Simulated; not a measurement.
**Generalised stacking-fault line: BaZrO3 (cubic perovskite), {110} plane, cut in the gap of 1.49 Å between BaOZr and OO layers, slip along <001>**

All values below come from PBE (plane waves to 420 eV, PAW).

One fault in a tilted periodic cell of 12 layers (17.935 Å high, held); atoms relax along the normal alone, which with the held height raises the peaks somewhat. Slip vector 4.227 Å long. k-points: Γ-centred 6×5×2 mesh; occupations: Fermi-Dirac, 0.050 eV; spin polarisation not allowed. Spin-orbit coupling is left out.

(fraction of slip, γ (mJ/m²)): (0.000, 0); (0.083, 225); (0.167, 837); (0.250, 1642); (0.333, 2351); (0.417, 2797); (0.500, 2946); (0.583, 2797); (0.667, 2351); (0.750, 1642); (0.833, 837); (0.917, 225)

The highest fault energy on the line comes out as 2950 mJ/m² at 0.50 of the slip and the inner minima (faults that can rest on this line) is none on the points computed. The steepest rise (ideal shear stress of rigid slip, from neighbouring points) comes out as 23 GPa and the pressure of the held cell at the peak is 4.07 GPa.
